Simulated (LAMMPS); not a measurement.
System: Si (diamond structure) with 90 % of Si sites Ge, 1728 atoms, at 880 K and 0 GPa, heated as the crystal.

All values are model results, not measurements: classical MD, pair style tersoff, file SiCGe.tersoff (SiCGe.tersoff-Si(D)-Ge) (LAMMPS).

Question: What does the simulation give for the coordination number of Ge by Si, the first peak of g(r), Ge-Si, the mean frequency of the velocity spectrum, the most common Ge-Ge-Si angle, the coordination number of Si by Si?

Answer: coordination number of Ge by Si: 0.40 (counted to 3.14 Å); first peak of g(r), Ge-Si: 2.42 Å, height 5.6; mean frequency of the velocity spectrum: 6.8 THz; most common Ge-Ge-Si angle: in the 3° bin centred on 109.5° (mean of all 110°); coordination number of Si by Si: 0.36 (counted to 3.14 Å).

Caution: the random arrangement on this lattice is imposed, and need not be a phase that exists in equilibrium. No atom changed site during the run, so both coordination numbers only reflect the random placement of Si and Ge, and the difference between them is chance, not ordering. Caution: a run this short can hold a crystal over, or a liquid under, the potential's melting point.
